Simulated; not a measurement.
# CdSiP2, pressure series

Take CdSiP₂ in the chalcopyrite structure (space group I-42d, No. 122; a = 5.694 Å, c = 10.482 Å) as the base.

Cell and atoms are relaxed at each pressure.

Calculations: plane-wave PAW DFT at the r2SCAN level (unnamed code 500 eV), no spin-orbit coupling.

Task: Only one of these has no band gap. Which?
(A) pressure 0.9 GPa
(B) pressure 22.5 GPa
(C) pressure −1 GPa
(D) pressure 30 GPa

Result: D, pressure 30 GPa. Computed: pressure −1 GPa: 1.63 eV; pressure 30 GPa: zero; pressure 22.5 GPa: 0.92 eV; pressure 0.9 GPa: 1.58 eV

A case with no gap was solved on a k-mesh chosen for an insulator, which is coarse for it. From pressure 30 GPa on, the axis ratios lie over 15 % from the base's, so the cell there is far from its starting form. Load acts through the strain it causes; cell and atoms are relaxed under it. Stability against distortions was not tested. No other phases were tried under pressure. The final runs are not spin-polarised. The zero or small gap of CdSiP2 under pressure 30 GPa can change with the level of theory.
